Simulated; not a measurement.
PbSe, response to strain

The reference is PbSe in the rock salt structure (space group Fm-3m, No. 225).

```yaml
crystal:
  lattice:
    - [0.00000, 3.10889, 3.10889]
    - [3.10889, 0.00000, 3.10889]
    - [3.10889, 3.10889, 0.00000]
  atoms:
    - { symbol: Pb, position: [0.00000, 0.00000, 0.00000] }
    - { symbol: Se, position: [0.50000, 0.50000, 0.50000] }
```

Cartesian axes are those of the cell as printed.

Strains are applied to the cell and any free atomic positions relax.

Method: PBE, PAW, 420 eV (spin-orbit coupling left out).

Candidates:
(a) tensor shear ε_xy = +0.29 %
(b) tensor shear ε_xy = +0.57 %
(c) tensor shear ε_xy = +1.71 %

Base values:

```
Property    Value
--------  -------
Band gap  0.43 eV
```

Order them by band gap, lowest first.

(c) tensor shear ε_xy = +1.71 % (0.28 eV), (b) tensor shear ε_xy = +0.57 % (0.38 eV), (a) tensor shear ε_xy = +0.29 % (0.41 eV)

Spin-orbit coupling, missing from the scalar runs, can matter with Pb. Stability against distortions was not tested. A zero or small gap of PbSe under tensor shear ε_xy = +1.71 % can be the functional's error rather than a property of the material.
